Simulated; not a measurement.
We consider MgO₂H₂ (P-3m1, No. 164), described by RPBE (plane waves, PAW).

Output (set-up and result lines):

```
Crystal: 5 atoms, lattice volume = 54.348 Å³
Basis set: ecut = 520 eV, 1475 PW (Γ), exchange–correlation on 50×50×90 points (8 copies of the dense FFT grid, shifted against one another)
Bands: 17, of which v1, the nominal top of the filled ones, is band 12 counted from 1 (11 counted from 0)
Symmetry: 12 space group operations
Space group: P-3m1 (ITA 164), of the structure as read, at distance tolerance 3.8e-5 Å
k-points: 131 of 1152
Functional: x = rpbe, c = pbe(β = 0.06672455060314922)
SCF iter   1: F=—  HF=-3100.611161 eV  |F-HF|=—  |Δ(HF+E_count)|=         —  Δρ=4.80e-3  dr2=9.90e-3
SCF iter   2: F=—  HF=-3100.608127 eV  |F-HF|=—  |Δ(HF+E_count)|=   3.03e-3  Δρ=3.00e-3  dr2=2.05e-3
  ...
SCF iter   6: F=—  HF=-3100.607150 eV  |F-HF|=—  |Δ(HF+E_count)|=   1.78e-6  Δρ=9.22e-6  dr2=2.40e-8
SCF iter   7: F=-3100.607151 eV  HF=-3100.607151 eV  |F-HF|=1.54e-9  |Δ(HF+E_count)|=   1.20e-7  Δρ=1.01e-6  dr2=2.37e-10
SCF 1 converged in 7 iterations: F = -3100.607151 eV  dr2 = 2.37e-10
SCF converged after 7 iterations
Free energy (F): -3100.607151 eV
Internal energy: -3100.607151 eV  (E = F + TS)
E sigma→0 (E₀):  -3100.607151 eV
Fermi energy:    2.925701 eV
--- Forces (eV/Å), atoms counted from 1 ---
  atom   1  Mg     0.00000000     0.00000000     0.00000000
  atom   2  H     -0.00000000    -0.00000000    -0.00028801
  atom   3  H     -0.00000000     0.00000000     0.00028801
  atom   4  O     -0.00000000     0.00000000     0.00039575
  atom   5  O      0.00000000    -0.00000000    -0.00039575
--- Stress (GPa, compression-positive) ---
       -0.001021       0.000000      -0.000000
        0.000000      -0.001021       0.000000
       -0.000000       0.000000      -0.004875
  P = ⅓ Tr σ = -0.0023 GPa (-0.023 kbar)
```

### Question
Write an input file that could have produced this run (the log leaves some choices open).

### Answer
One answer among several that fit: 
Input:
```yaml
crystal:
  lattice:
    - [1.6173509688, -2.8013340517, 0.0]
    - [1.6173509688, 2.8013340517, 0.0]
    - [0.0, 0.0, 5.9977457218]
  atoms:
    - { symbol: Mg, position: [0.0, 0.0, 0.0] }
    - { symbol: H, position: [0.3333333333, 0.6666666667, 0.3346315445] }
    - { symbol: H, position: [0.6666666667, 0.3333333333, 0.6653684555] }
    - { symbol: O, position: [0.3333333333, 0.6666666667, 0.173871293] }
    - { symbol: O, position: [0.6666666667, 0.3333333333, 0.826128707] }
basis:
  ecutwfc: 520
  ecutrho_ratio: 4
  xc_grid: 2
kpoints:
  mp_grid: { grid: [12, 12, 8] }
  band_path:
    path:
      - [0.0, 0.0, 0.0]
      - [0.045455, 0.0, 0.0]
      - [0.090909, 0.0, 0.0]
      - [0.136364, 0.0, 0.0]
      - [0.181818, 0.0, 0.0]
      - [0.227273, 0.0, 0.0]
      - [0.272727, 0.0, 0.0]
      - [0.318182, 0.0, 0.0]
      - [0.363636, 0.0, 0.0]
      - [0.409091, 0.0, 0.0]
      - [0.454545, 0.0, 0.0]
      - [0.5, 0.0, 0.0]
      - [0.472222, 0.055556, 0.0]
      - [0.444444, 0.111111, 0.0]
      - [0.416667, 0.166667, 0.0]
      - [0.388889, 0.222222, 0.0]
      - [0.361111, 0.277778, 0.0]
      - [0.333333, 0.333333, 0.0]
      - [0.307692, 0.307692, 0.0]
      - [0.282051, 0.282051, 0.0]
      - [0.25641, 0.25641, 0.0]
      - [0.230769, 0.230769, 0.0]
      - [0.205128, 0.205128, 0.0]
      - [0.179487, 0.179487, 0.0]
      - [0.153846, 0.153846, 0.0]
      - [0.128205, 0.128205, 0.0]
      - [0.102564, 0.102564, 0.0]
      - [0.076923, 0.076923, 0.0]
      - [0.051282, 0.051282, 0.0]
      - [0.025641, 0.025641, 0.0]
      - [0.0, 0.0, 0.125]
      - [0.0, 0.0, 0.25]
      - [0.0, 0.0, 0.375]
      - [0.0, 0.0, 0.5]
      - [0.045455, 0.0, 0.5]
      - [0.090909, 0.0, 0.5]
      - [0.136364, 0.0, 0.5]
      - [0.181818, 0.0, 0.5]
      - [0.227273, 0.0, 0.5]
      - [0.272727, 0.0, 0.5]
      - [0.318182, 0.0, 0.5]
      - [0.363636, 0.0, 0.5]
      - [0.409091, 0.0, 0.5]
      - [0.454545, 0.0, 0.5]
      - [0.5, 0.0, 0.5]
      - [0.472222, 0.055556, 0.5]
      - [0.444444, 0.111111, 0.5]
      - [0.416667, 0.166667, 0.5]
      - [0.388889, 0.222222, 0.5]
      - [0.361111, 0.277778, 0.5]
      - [0.333333, 0.333333, 0.5]
      - [0.307692, 0.307692, 0.5]
      - [0.282051, 0.282051, 0.5]
      - [0.25641, 0.25641, 0.5]
      - [0.230769, 0.230769, 0.5]
      - [0.205128, 0.205128, 0.5]
      - [0.179487, 0.179487, 0.5]
      - [0.153846, 0.153846, 0.5]
      - [0.128205, 0.128205, 0.5]
      - [0.102564, 0.102564, 0.5]
      - [0.076923, 0.076923, 0.5]
      - [0.051282, 0.051282, 0.5]
      - [0.025641, 0.025641, 0.5]
      - [0.5, 0.0, 0.375]
      - [0.5, 0.0, 0.25]
      - [0.5, 0.0, 0.125]
      - [0.333333, 0.333333, 0.375]
      - [0.333333, 0.333333, 0.25]
      - [0.333333, 0.333333, 0.125]
    npoints: 1
hamiltonian:
  xc: rpbe
  dispersion: none
  pseudopotentials: { kind: paw }
scf:
  occupations: { method: fermi_dirac, width: 0.01 }
  convergence: { dr2_threshold: 0.0000000005 }
output:
  forces: true
  stress: true
  eigenvalues: true
  write_bands: true
```

The PAW data were made under PBE.

Note: the cell is over a tenth larger than the published one: the level's own overestimate first of all, though another phase or state, or a fault of the published cell, is possible.
